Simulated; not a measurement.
rock salt CaO, (001) cell, strained to YN (held in plane at the lattice of YN): strain +1.55 and +1.55 % in plane, -0.88 % along the normal after relaxing.

```
CELL_PARAMETERS angstrom
      3.46918     0.00000     0.00000
      0.00000     3.46918     0.00000
      0.00000     0.00000     4.78885
ATOMIC_POSITIONS crystal
  Ca 0.00000 0.00000 0.00000
  O  0.50000 0.50000 0.00000
  Ca 0.50000 0.50000 0.50000
  O  0.00000 0.00000 0.50000
```

Methods: PBE (plane waves to 420 eV, PAW); HSE06 (plane waves to 420 eV, PAW). Geometries and values that name no level are of the first. Scalar-relativistic, without spin–orbit coupling; PBE gaps are too small against experiment. Its k-point mesh 9×9×7, Fermi–Dirac width 0.01 eV. HSE06 ran on meshes of its own (6×6×4); its edges and gaps are taken over the mesh and over extra points off it, mostly where PBE has its edges.

All levels ran on one geometry.

| level | mesh | gap (eV) | valence edge over the mean potential (eV) | conduction edge (eV) |
|---|---|---|---|---|
| PBE | 9×9×7 | 3.58 | 3.65 | 7.23 |
| HSE06 | 6×6×4 | ___ | ___ | ___ |

### Question
Some entries are withheld; supply them.

### Answer

- HSE06, gap (eV): 5.23
- HSE06, valence edge over the mean potential (eV): 2.58
- HSE06, conduction edge (eV): 7.82
